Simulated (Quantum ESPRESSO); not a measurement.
# Quantum ESPRESSO run on GaP (F-43m, 2 atoms in the cell): self-consistent single point

Method: PBE, SSSP 1.1.2 efficiency (PBE) pseudopotentials (plane waves; Quantum ESPRESSO).

This input was run:

```fortran
&control
   calculation = 'scf',
   outdir = './work',
   pseudo_dir = './',
   verbosity = 'high',
   tprnfor = .true.,
   tstress = .true.,
/
&system
   ibrav = 0,
   nat = 2,
   ntyp = 2,
   ecutwfc = 70,
   ecutrho = 560,
   occupations = 'fixed',
   nbnd = 17,
/
&electrons
   conv_thr = 1.0d-10,
/
ATOMIC_SPECIES
Ga    69.7230  Ga.pbe-dn-kjpaw_psl.1.0.0.UPF
P     30.9738  P.pbe-n-rrkjus_psl.1.0.0.UPF
ATOMIC_POSITIONS crystal
Ga    0.000000000    0.000000000    0.000000000
P     0.250000000    0.250000000    0.250000000
K_POINTS automatic
10 10 10  0 0 0
CELL_PARAMETERS angstrom
   0.000000000     2.725810000     2.725810000
   2.725810000     0.000000000     2.725810000
   2.725810000     2.725810000     0.000000000
```

The program printed (abridged):

```
     file Ga.pbe-dn-kjpaw_psl.1.0.0.UPF: wavefunction(s)  4S renormalized
     Message from routine setup:
     using ibrav=0 with symmetry is DISCOURAGED, use correct ibrav instead
     G-vector sticks info
     --------------------
     sticks:   dense  smooth     PW     G-vecs:    dense   smooth      PW
     Sum        2053    1027    313                61239    21595    3527

     bravais-lattice index     =            0
     lattice parameter (alat)  =       7.2847  a.u.
     unit-cell volume          =     273.3464 (a.u.)^3
     number of atoms/cell      =            2
     number of atomic types    =            2
     number of electrons       =        18.00
     number of Kohn-Sham states=           17
     kinetic-energy cutoff     =      70.0000  Ry
     charge density cutoff     =     560.0000  Ry
     scf convergence threshold =      1.0E-10
     mixing beta               =       0.7000
     number of iterations used =            8  plain     mixing
     Exchange-correlation= PBE
                           (   1   4   3   4   0   0   0)

     crystal axes: (cart. coord. in units of alat)
               a(1) = (   0.000000   0.707107   0.707107 )
               a(2) = (   0.707107   0.000000   0.707107 )
               a(3) = (   0.707107   0.707107   0.000000 )

     reciprocal axes: (cart. coord. in units 2 pi/alat)
               b(1) = ( -0.707107  0.707107  0.707107 )
               b(2) = (  0.707107 -0.707107  0.707107 )
               b(3) = (  0.707107  0.707107 -0.707107 )

     ./Ga.pbe-dn-kjpaw_psl.1.0.0.UPF
     Pseudo is Projector augmented-wave + core cor, Zval = 13.0
     Shape of augmentation charge: PSQ
     Using radial grid of 1205 points,  6 beta functions with:
     Q(r) pseudized with 0 coefficients

     ./P.pbe-n-rrkjus_psl.1.0.0.UPF
     Pseudo is Ultrasoft + core correction, Zval =  5.0
     Using radial grid of 1147 points,  6 beta functions with:
     Q(r) pseudized with 0 coefficients

     atomic species   valence    mass     pseudopotential
     Ga               13.00    69.72300     Ga( 1.00)
     P                 5.00    30.97380     P ( 1.00)

     24 Sym. Ops. (no inversion) found

   Cartesian axes

     site n.     atom                  positions (alat units)
         1        Ga     tau(   1) = (   0.0000000   0.0000000   0.0000000  )
         2        P      tau(   2) = (   0.3535534   0.3535534   0.3535534  )

   Crystallographic axes

     site n.     atom                  positions (cryst. coord.)
         1        Ga     tau(   1) = (  0.0000000  0.0000000  0.0000000  )
         2        P      tau(   2) = (  0.2500000  0.2500000  0.2500000  )

     number of k points=    47
                       cart. coord. in units 2pi/alat
        k(    1) = (   0.0000000   0.0000000   0.0000000), wk =   0.0020000
        k(    2) = (   0.0707107   0.0707107  -0.0707107), wk =   0.0160000
        k(    3) = (   0.1414214   0.1414214  -0.1414214), wk =   0.0160000
   [... 44 lines left out ...]

     Dense  grid:    61239 G-vectors     FFT dimensions: (  60,  60,  60)

     Smooth grid:    21595 G-vectors     FFT dimensions: (  40,  40,  40)

     Initial potential from superposition of free atoms

     starting charge      17.9969, renormalised to      18.0000

     Self-consistent Calculation

     iteration #  1     ecut=    70.00 Ry     beta= 0.70
     Davidson diagonalization with overlap

---- Real-time Memory Report at c_bands before calling an iterative solver
           243 MiB given to the printing process from OS
            78 MiB allocation reported by mallinfo(arena+hblkhd)
------------------
     ethr =  1.00E-02,  avg # of iterations =  7.0

     Threshold (ethr) on eigenvalues was too large:
     Diagonalizing with lowered threshold

     Davidson diagonalization with overlap

---- Real-time Memory Report at c_bands before calling an iterative solver
           280 MiB given to the printing process from OS
            93 MiB allocation reported by mallinfo(arena+hblkhd)
------------------
     ethr =  3.80E-04,  avg # of iterations =  6.2

     total energy              =    -292.00843988 Ry
     estimated scf accuracy    <       0.07352274 Ry

     iteration #  2     ecut=    70.00 Ry     beta= 0.70
     Davidson diagonalization with overlap

---- Real-time Memory Report at c_bands before calling an iterative solver
           295 MiB given to the printing process from OS
           107 MiB allocation reported by mallinfo(arena+hblkhd)
------------------
     ethr =  4.08E-04,  avg # of iterations =  2.3

     total energy              =    -292.02596761 Ry
     estimated scf accuracy    <       0.01806752 Ry

     iteration #  3     ecut=    70.00 Ry     beta= 0.70
     Davidson diagonalization with overlap

---- Real-time Memory Report at c_bands before calling an iterative solver
           295 MiB given to the printing process from OS
           108 MiB allocation reported by mallinfo(arena+hblkhd)
------------------
     ethr =  1.00E-04,  avg # of iterations =  4.3

     total energy              =    -292.03258452 Ry
     estimated scf accuracy    <       0.00136714 Ry

   [... 14 blocks of this kind left out ...]

     iteration # 18     ecut=    70.00 Ry     beta= 0.70
     Davidson diagonalization with overlap

---- Real-time Memory Report at c_bands before calling an iterative solver
           300 MiB given to the printing process from OS
           112 MiB allocation reported by mallinfo(arena+hblkhd)
------------------
     ethr =  1.16E-11,  avg # of iterations =  1.4

     total energy              =    -292.03373905 Ry
     estimated scf accuracy    <          1.3E-10 Ry

     iteration # 19     ecut=    70.00 Ry     beta= 0.70
     Davidson diagonalization with overlap

---- Real-time Memory Report at c_bands before calling an iterative solver
           300 MiB given to the printing process from OS
           112 MiB allocation reported by mallinfo(arena+hblkhd)
------------------
     ethr =  7.19E-13,  avg # of iterations =  5.1

     End of self-consistent calculation

          k = 0.0000 0.0000 0.0000 (  2733 PWs)   bands (ev):

    -7.4587  -7.4587  -7.4587  -7.3601  -7.3601  -5.4120   7.0772   7.0772
     7.0772   8.9018  10.9644  10.9644  10.9644  15.8930  16.8080  16.8080
    19.5431

     occupation numbers
     1.0000   1.0000   1.0000   1.0000   1.0000   1.0000   1.0000   1.0000
     1.0000   0.0000   0.0000   0.0000   0.0000   0.0000   0.0000   0.0000
     0.0000

          k = 0.0707 0.0707-0.0707 (  2716 PWs)   bands (ev):

    -7.4678  -7.4556  -7.4556  -7.3601  -7.3601  -5.2819   5.8928   6.9230
     6.9230   9.4719  11.2011  11.2011  11.2911  16.3555  16.3555  16.5121
    19.0351

     occupation numbers
     1.0000   1.0000   1.0000   1.0000   1.0000   1.0000   1.0000   1.0000
     1.0000   0.0000   0.0000   0.0000   0.0000   0.0000   0.0000   0.0000
     0.0000

   [... 45 blocks of this kind left out ...]

     highest occupied, lowest unoccupied level (ev):     7.0772    8.6841

!    total energy              =    -292.03373905 Ry
     estimated scf accuracy    <          7.8E-11 Ry

     The total energy is the sum of the following terms:
     one-electron contribution =    -114.87986995 Ry
     hartree contribution      =      73.25592200 Ry
     xc contribution           =     -42.60931073 Ry
     ewald contribution        =     -96.45780318 Ry
     one-center paw contrib.   =    -111.34267720 Ry
      -> PAW hartree energy AE =     143.66355509 Ry
      -> PAW hartree energy PS =    -141.94280490 Ry
      -> PAW xc energy AE      =    -150.99212704 Ry
      -> PAW xc energy PS      =      37.92869965 Ry
      -> total E_H with PAW    =      74.97667219 Ry
      -> total E_XC with PAW   =    -155.67273812 Ry

     convergence has been achieved in  19 iterations

     Forces acting on atoms (cartesian axes, Ry/au):

     atom    1 type  1   force =     0.00000000    0.00000000    0.00000000
     atom    2 type  2   force =     0.00000000    0.00000000    0.00000000

     Total force =     0.000000     Total SCF correction =     0.000000

          total   stress  (Ry/bohr**3)                   (kbar)     P=       23.42
   0.00015921  -0.00000000  -0.00000000           23.42       -0.00       -0.00
  -0.00000000   0.00015921  -0.00000000           -0.00       23.42       -0.00
  -0.00000000  -0.00000000   0.00015921           -0.00       -0.00       23.42

   JOB DONE.
```

The run converged in 19 iterations.

The starting cell comes from a database of computed structures (which also holds hypothetical and non-ambient phases and stackings), without a prior relaxation at this level.

Cost on one core of a shared machine: roughly 110 s.
